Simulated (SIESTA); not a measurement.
## SIESTA run on a (001) slab of KBr (cut from a parent of space group no. 225; 8 atoms in the cell): self-consistent single point

Method of the run: GGA PBE, numerical atomic orbitals DZP, PseudoDojo PBE standard norm-conserving potentials (rewritten from UPF to PSML) in SIESTA.

Input:

```
# files in the folder: Br.psml K.psml (PseudoDojo PBE standard)
SystemName  KBr
SystemLabel KBr

NumberOfAtoms                8
NumberOfSpecies              2
%block ChemicalSpeciesLabel
  1 35 Br
  2 19 K
%endblock ChemicalSpeciesLabel
LatticeConstant              1.0 Bohr
%block LatticeVectors
     8.775075541    0.000000000    0.000000000
    -8.775075541    8.775075541    0.000000000
     0.000000000    0.000000000   45.070890259
%endblock LatticeVectors
AtomicCoordinatesFormat      Ang
%block AtomicCoordinatesAndAtomicSpecies
    -2.321785000    2.321785000   10.283495659  1
     0.000000000    0.000000000    6.999998976  1
    -2.321785000    2.321785000   16.850489024  1
     0.000000000    0.000000000   13.566992341  1
     0.000000000    0.000000000   10.283495659  2
    -2.321785000    2.321785000    6.999998976  2
     0.000000000    0.000000000   16.850489024  2
    -2.321785000    2.321785000   13.566992341  2
%endblock AtomicCoordinatesAndAtomicSpecies

XC.functional                GGA
XC.authors                   PBE
PAO.BasisSize                DZP
PAO.EnergyShift              0.01 Ry
MeshCutoff                   350 Ry
%block kgrid.MonkhorstPack
    7   0   0  0.0
    0   7   0  0.0
    0   0   1  0.0
%endblock kgrid.MonkhorstPack
OccupationFunction           FD
ElectronicTemperature        0.01 eV

MaxSCFIterations             150
SCF.Mixer.Method             Pulay
SCF.Mixer.Weight             0.1
SCF.Mixer.History            6
SCF.DM.Tolerance             1.0E-04
Diag.ParallelOverK           true
WriteForces                  true
Charge.Mulliken              end
```

The program printed (abridged):

```
reinit: Reading from file input.fdf

reinit: System Name: KBr
reinit: System Label: KBr

coor:   Atomic-coordinates input format  =     Cartesian coordinates
coor:                                          (in Angstroms)

siesta: Atomic coordinates (Bohr) and species
siesta:     -4.38754   4.38754  19.43299  1        1
siesta:      0.00000   0.00000  13.22808  1        2
siesta:     -4.38754   4.38754  31.84281  1        3
siesta:      0.00000   0.00000  25.63790  1        4
siesta:      0.00000   0.00000  19.43299  2        5
siesta:     -4.38754   4.38754  13.22808  2        6
siesta:      0.00000   0.00000  31.84281  2        7
siesta:     -4.38754   4.38754  25.63790  2        8

siesta: System type = slab

initatomlists: Number of atoms, orbitals, and projectors:      8    88   144

siesta: ******************** Simulation parameters ****************************
redata: Spin configuration                          = none
redata: Time-Reversal Symmetry                      = T
redata: Number of Atomic Species                    =        2
redata: Mesh Cutoff                                 =   350.0000 Ry
redata: Net charge of the system                    =     0.0000 |e|
redata: Min. number of SCF Iter                     =        0
redata: Max. number of SCF Iter                     =      150
redata: SCF convergence failure will abort job
redata: SCF mix quantity                            = Hamiltonian
redata: Mix DM or H after convergence               =   F
redata: Recompute H after scf cycle                 =   F
redata: Mix DM in first SCF step                    =   T
redata: No kicks to SCF
redata: DM Mixing Weight for Kicks                  =     0.5000
redata: Require Harris convergence for SCF          =   F
redata: Harris energy tolerance for SCF             =     0.000100 eV
redata: Require DM convergence for SCF              =   T
   [... lines left out ...]
diag: Parallel distribution                         =     1 x     1
diag: Used triangular part                          = Lower
diag: Absolute tolerance                            =  0.100E-15
diag: Orthogonalization factor                      =  0.100E-05
diag: Memory factor                                 =  1.0000

superc: Internal auxiliary supercell:     7 x     5 x     1  =      35
superc: Number of atoms, orbitals, and projectors:    280   3080   5040

                        Single-point calculation

superc: Internal auxiliary supercell:     7 x     5 x     1  =      35
superc: Number of atoms, orbitals, and projectors:    280   3080   5040

outcell: Unit cell vectors (Ang):
        4.643570    0.000000    0.000000
       -4.643570    4.643570    0.000000
        0.000000    0.000000   23.850488

outcell: Cell vector modules (Ang)   :    4.643570    6.567000   23.850488
outcell: Cell angles (23,13,12) (deg):     90.0000     90.0000    135.0000
outcell: Cell volume (Ang**3)        :    514.2819
new_DM -- step:     1
Initializing Density Matrix...

Attempting to read DM from file... Failed...
DM filled with atomic data:

InitMesh: MESH = 54 x 72 x 320 = 1244160
InitMesh: Mesh cutoff (required, used) =   350.000   415.282 Ry

stepf: Fermi-Dirac step function
        iscf     Eharris(eV)        E_KS(eV)     FreeEng(eV)     dDmax    Ef(eV) dHmax(eV)
   scf:    1    -5002.402730    -4992.212652    -4992.212652  0.560330 -2.839805  2.029059
   scf:    2    -4992.489079    -4992.353820    -4992.353820  0.016505 -2.916712  1.637535
   scf:    3    -4992.823168    -4992.649950    -4992.649950  0.074930 -3.331241  0.490238
   scf:    4    -4992.666987    -4992.662793    -4992.662793  0.023640 -3.508647  0.256050
   scf:    5    -4992.664766    -4992.665034    -4992.665034  0.009910 -3.512589  0.075030
   scf:    6    -4992.666925    -4992.666270    -4992.666270  0.010500 -3.549958  0.045448
   scf:    7    -4992.666114    -4992.666216    -4992.666216  0.003517 -3.514899  0.046092
   scf:    8    -4992.666442    -4992.666358    -4992.666358  0.002072 -3.532676  0.007863
   scf:    9    -4992.666366    -4992.666362    -4992.666362  0.000970 -3.527838  0.000800
   scf:   10    -4992.666362    -4992.666362    -4992.666362  0.000044 -3.527589  0.000393
SCF Convergence by DM+H criterion
max |DM_out - DM_in|         :     0.0000439168
max |H_out - H_in|      (eV) :     0.0003925443
SCF cycle converged after 10 iterations

Using DM_out to compute the final energy and forces

siesta: E_KS(eV) =            -4992.6664

siesta: E_KS - E_eggbox =     -4992.6664

siesta: Atomic forces (eV/Ang):
     1    0.000000   -0.000000   -0.011379
     2    0.000000   -0.000000   -0.179423
     3    0.000000    0.000000    0.179423
     4    0.000000   -0.000000    0.011379
     5    0.000000   -0.000000   -0.013291
     6   -0.000000    0.000000    0.039305
     7    0.000000   -0.000000   -0.039305
     8    0.000000   -0.000000    0.013291
   Tot    0.000000    0.000000   -0.000000
   Max    0.179423
   Res    0.053263    sqrt( Sum f_i^2 / 3N )
   Max    0.179423    constrained

Stress tensor Voigt[x,y,z,yz,xz,xy] (kbar):       -2.99       -3.00       -4.57       -0.00       -0.00       -0.00
(Free)E + p*V (eV/cell)    -4991.5365
Target enthalpy (eV/cell)    -4992.6664

siesta: Program's energy decomposition (eV):
siesta: Ebs     =     -1013.492697
siesta: Eions   =      8966.762484
siesta: Ena     =      2886.618388
siesta: Ekin    =      1605.211323
siesta: Enl     =       696.081620
siesta: Eso     =         0.000000
siesta: Edftu   =         0.000000
siesta: DEna    =        51.147185
siesta: DUscf   =         1.041210
siesta: DUext   =         0.000000
siesta: Ex      =     -1173.675436
siesta: Ec      =       -92.328169
siesta: Exc     =     -1266.003605
siesta: Eharris =     -4992.666362
siesta: Etot    =     -4992.666362
siesta: FreeEng =     -4992.666362

siesta: Atomic forces (eV/Ang):
siesta:      1    0.000000   -0.000000   -0.011379
siesta:      2    0.000000   -0.000000   -0.179423
siesta:      3    0.000000    0.000000    0.179423
siesta:      4    0.000000   -0.000000    0.011379
siesta:      5    0.000000   -0.000000   -0.013291
siesta:      6   -0.000000    0.000000    0.039305
siesta:      7    0.000000   -0.000000   -0.039305
siesta:      8    0.000000   -0.000000    0.013291
siesta: ----------------------------------------
   [... lines left out ...]
siesta: Cell volume =        514.281928 Ang**3
siesta:           3.51991074          2.00248510  kBar
   [... lines left out ...]
   2  7.186   1.756   0.071   1.837   1.846   1.837  -0.059  -0.052  -0.059
              0.005   0.000   0.003   0.000   0.001
   3  7.186   1.756   0.071   1.837   1.846   1.837  -0.059  -0.052  -0.059
              0.005   0.000   0.003   0.000   0.001
   4  7.126   1.722   0.087   1.783   1.814   1.783  -0.018  -0.039  -0.018
              0.005   0.000   0.005   0.000   0.000

Species: K
Atom  Qatom  Qorb
               3s      4s      4s      3py     3pz     3px     4py     4pz
               4px
   5  8.943   1.997   0.443  -0.069   2.018   2.010   2.018   0.163   0.199
              0.163
   6  8.745   1.997   0.336  -0.015   2.008   2.013   2.008   0.166   0.066
              0.166
   7  8.745   1.997   0.336  -0.015   2.008   2.013   2.008   0.166   0.066
              0.166
   8  8.943   1.997   0.443  -0.069   2.018   2.010   2.018   0.163   0.199
              0.163

mulliken: Qtot =       64.000

Mulliken Atomic Populations:
Atom #   charge [q] valence [e]  Species
     1    -0.126223    7.126223  Br
     2    -0.185889    7.185889  Br
     3    -0.185889    7.185889  Br
     4    -0.126223    7.126223  Br
     5     0.056753    8.943247  K
     6     0.255359    8.744641  K
     7     0.255359    8.744641  K
     8     0.056753    8.943247  K
 Total    -0.000000

siesta: Electric dipole (a.u.)  =   -0.000000   -0.000000   -0.000000
siesta: Electric dipole (Debye) =   -0.000000   -0.000000   -0.000000
```

The run converged in 10 iterations.

The starting cell has typed, rounded lattice constants, without a prior relaxation at this level. The slab is cut from that crystal, and its faces are unrelaxed. Its lattice was rescaled by up to half a per cent. Spin polarisation is off, though cut faces can carry moments; a gap of a slab can lie between surface states. Values carry the incompleteness of an atom-centred basis.

Cost on one core of a shared machine: roughly 80 s.
